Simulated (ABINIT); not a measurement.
Input and output of a self-consistent single point for K (Im-3m, 1 atom in the cell) (ABINIT)

Method of the run: PBE, norm-conserving pseudopotentials (PseudoDojo nc-sr-05 PBE standard) (plane waves; ABINIT).

Input as run:

```
# K, PseudoDojo nc-sr-05 PBE standard
pp_dirpath "./"
pseudos "K.upf"
acell 3*1.0 Angstrom
rprim
        -2.6532000000    2.6532000000    2.6532000000
         2.6532000000   -2.6532000000    2.6532000000
         2.6532000000    2.6532000000   -2.6532000000
natom 1
ntypat 1
znucl 19
typat 1
xcart    0.0000000000    0.0000000000    0.0000000000
ecut 74 Ry
occopt 3
tsmear 0.1 eV
nband 10
kptopt 1
ngkpt 5 5 5
nshiftk 1
shiftk 0 0 0
nstep 60
tolvrs 1.0e-12
prtwf 0
prtden 0
prtvol 1
enunit 2
```

Output (repeated stretches shortened):

```
 Symmetries : space group Im -3 m (#229); Bravais cI (body-center cubic)

 -outvars: echo values of preprocessed input variables --------
            acell      1.8897261329E+00  1.8897261329E+00  1.8897261329E+00 Bohr
             ecut      3.70000000E+01 Hartree
           enunit           2
              ixc     -101130
         kptrlatt        5    0    0      0    5    0      0    0    5
          kptrlen      4.34209668E+01
            natom           1
            nband          10
            ngfft          48      48      48
             nkpt          10
            nstep          60
             nsym          48
           ntypat           1
           occopt           3
            rprim     -2.6532000000E+00  2.6532000000E+00  2.6532000000E+00
                       2.6532000000E+00 -2.6532000000E+00  2.6532000000E+00
                       2.6532000000E+00  2.6532000000E+00 -2.6532000000E+00
          spgroup         229
           tolvrs      1.00000000E-12
           tsmear      3.67493254E-03 Hartree
            typat      1
            znucl       19.00000

== DATASET  1 ==================================================================

 Real(R)+Recip(G) space primitive vectors, cartesian coordinates (Bohr,Bohr^-1):
 R(1)= -5.0138214  5.0138214  5.0138214  G(1)=  0.0000000  0.0997243  0.0997243
 R(2)=  5.0138214 -5.0138214  5.0138214  G(2)=  0.0997243  0.0000000  0.0997243
 R(3)=  5.0138214  5.0138214 -5.0138214  G(3)=  0.0997243  0.0997243  0.0000000
 Unit cell volume ucvol=  5.0415789E+02 bohr^3
 Angles (23,13,12)=  1.09471221E+02  1.09471221E+02  1.09471221E+02 degrees

 getcut: wavevector=  0.0000  0.0000  0.0000  ngfft=  48  48  48
         ecut(hartree)=     37.000   => boxcut(ratio)=   2.01858

12 -101130 2 -1 2222                          pspcod,pspxc,lmax,lloc,mmax
     nproj     2     2     2

   7.58144575E+01                                ecore*ucvol(ha*bohr**3)

_setup2: Arith. and geom. avg. npw (full set) are    5420.328    5420.318

--- !BeginCycle
solver: {iscf: 7, nstep: 60, nline: 4, wfoptalg: 0, }
tolerances: {tolvrs: 1.00E-12, }
...

     iter   Etot(hartree)      deltaE(h)  residm     vres2
 ETOT  1  -30.047731185913    -3.005E+01 3.437E-02 1.672E+00
 ETOT  2  -30.055698815302    -7.968E-03 5.595E-03 5.682E-02
 ETOT  3  -30.055701892447    -3.077E-06 1.141E-03 5.772E-03
 ETOT  4  -30.055702157250    -2.648E-07 1.129E-03 8.261E-04
 ETOT  5  -30.055702171782    -1.453E-08 1.724E-04 8.469E-05
 ETOT  6  -30.055702174191    -2.409E-09 5.313E-04 2.040E-07
 ETOT  7  -30.055702174200    -8.729E-12 2.386E-04 2.723E-09
 ETOT  8  -30.055702174201    -1.315E-12 4.373E-04 1.241E-10
 ETOT  9  -30.055702174204    -2.625E-12 1.206E-04 2.045E-12
 ETOT 10  -30.055702174202     1.773E-12 1.626E-04 1.450E-14

 At SCF step   10       vres2   =  1.45E-14 < tolvrs=  1.00E-12 =>converged.

 Cartesian components of stress tensor (hartree/bohr^3)
  sigma(1 1)=  1.64692215E-06  sigma(3 2)=  0.00000000E+00
  sigma(2 2)=  1.64692215E-06  sigma(3 1)=  0.00000000E+00
  sigma(3 3)=  1.64692215E-06  sigma(2 1)=  0.00000000E+00

 ----iterations are completed or convergence reached----

 reduced coordinates (array xred) for    1 atoms
       0.000000000000      0.000000000000      0.000000000000
 cartesian forces (eV/Angstrom) at end:
    1     -0.00000000000000    -0.00000000000000    -0.00000000000000
 frms,max,avg= 0.0000000E+00 0.0000000E+00   0.000E+00  0.000E+00  0.000E+00 e/A
 length scales=  1.889726132886  1.889726132886  1.889726132886 bohr
              =  1.000000000000  1.000000000000  1.000000000000 angstroms
 Fermi (or HOMO) energy (hartree) =   0.04756   Average Vxc (hartree)=  -0.20777
 Eigenvalues (hartree) for nkpt=  10  k points:
 kpt#   1, nband= 10, wtk=  0.00800, kpt=  0.0000  0.0000  0.0000 (reduced coord)
  -1.13405   -0.52588   -0.52588   -0.52588   -0.03130    0.20403    0.20403    0.20403
   0.23663    0.23663
      occupation numbers for kpt#   1
   2.00000    2.00000    2.00000    2.00000    2.00000    0.00000    0.00000    0.00000
   0.00000    0.00000
 prteigrs : prtvol=0 or 1, do not print more k-points.

 Fermi (or HOMO) energy (eV) =   1.29427   Average Vxc (eV)=  -5.65369
 Eigenvalues (   eV  ) for nkpt=  10  k points:
 kpt#   1, nband= 10, wtk=  0.00800, kpt=  0.0000  0.0000  0.0000 (reduced coord)
 -30.85903  -14.30996  -14.30996  -14.30996   -0.85171    5.55184    5.55184    5.55184
   6.43911    6.43911
 prteigrs : prtvol=0 or 1, do not print more k-points.

--- !EnergyTerms
comment             : Components of total free energy in Hartree
kinetic             :  1.02280715232015E+01
hartree             :  9.59454237893723E+00
xc                  : -6.35501707845940E+00
Ewald energy        : -1.46982654205976E+01
psp_core            :  1.50378402714425E-01
local_psp           : -3.32051279527227E+01
non_local_psp       :  4.23074739459062E+00
internal            : -3.00546707523360E+01
'-kT*entropy'       : -1.03142186638284E-03
total_energy        : -3.00557021742023E+01
total_energy_eV     : -8.17857249044057E+02
band_energy         : -5.41134575956745E+00
...

-Cartesian components of stress tensor (GPa)         [Pressure= -4.8454E-02 GPa]
- sigma(1 1)=  4.84541143E-02  sigma(3 2)=  0.00000000E+00
- sigma(2 2)=  4.84541143E-02  sigma(3 1)=  0.00000000E+00
- sigma(3 3)=  4.84541143E-02  sigma(2 1)=  0.00000000E+00

 Calculation completed.
```

The run converged in 10 iterations.

The starting cell has typed, rounded lattice constants, without a prior relaxation at this level. Its lattice was rescaled by up to half a per cent.
